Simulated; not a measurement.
```xyz
28
Lattice="4.0776 0.0000 0.0000 0.0000 5.7506 0.0000 0.0000 0.0000 30.7798" Properties=species:S:1:pos:R:3 pbc="T T T"
Mg     0.0000    -0.1197    -0.0781
Se     2.0388     1.4007     0.0294
Mg     2.0388     2.7922     2.1990
Se     0.0000     4.3234     2.1611
Mg     0.0000    -0.0956     4.3750
Se     2.0388     1.4382     4.3898
Mg     2.0388     2.7847     6.5866
Se     0.0000     4.3196     6.5866
Mg     0.0000    -0.0956     8.7982
Se     2.0388     1.4382     8.7834
Mg     2.0388     2.7922    10.9742
Se     0.0000     4.3234    11.0121
Mg     0.0000    -0.1197    13.2512
Se     2.0388     1.4007    13.1438
Hg     2.0388     2.8560    15.3721
S      0.0000     4.4181    15.3782
Hg     0.0000    -0.0010    17.5747
S      2.0388     1.5504    17.5838
Hg     2.0388     2.8728    19.7801
S      0.0000     4.4296    19.7760
Hg     0.0000    -0.0059    21.9765
S      2.0388     1.5533    21.9765
Hg     2.0388     2.8728    24.1729
S      0.0000     4.4296    24.1770
Hg     0.0000    -0.0010    26.3783
S      2.0388     1.5504    26.3693
Hg     2.0388     2.8560    28.5809
S      0.0000     4.4181    28.5748
```

The numbers are results of PBE (plane waves to 420 eV, PAW), not measurements. Spin–orbit coupling is left out; with elements this heavy it can move edges by tenths of an eV. Its k-point mesh 8×6×1, Fermi–Dirac width 0.01 eV.

This cell holds two materials in layers. Name them, and give its gap.

A (110) superlattice of 7 layers of MgSe and 7 of HgS (both in the zinc blende type), in-plane lattice that of Ge; the cell holds Mg7Se7Hg7S7 (MgSe and HgS held in this type, which need not be the stable form); the substrate's cell, relaxed on its own mesh, departs from cubic by 0.3 %.
- strain of bulk MgSe held on this lattice, in plane and along the normal: -3.81 and -4.08 %, then +3.93 %
- strain of bulk HgS held on this lattice, in plane and along the normal: -3.76 and -4.02 %, then +3.86 %
- PBE gap of the superlattice over the mesh and listed points off it: 0.18 eV
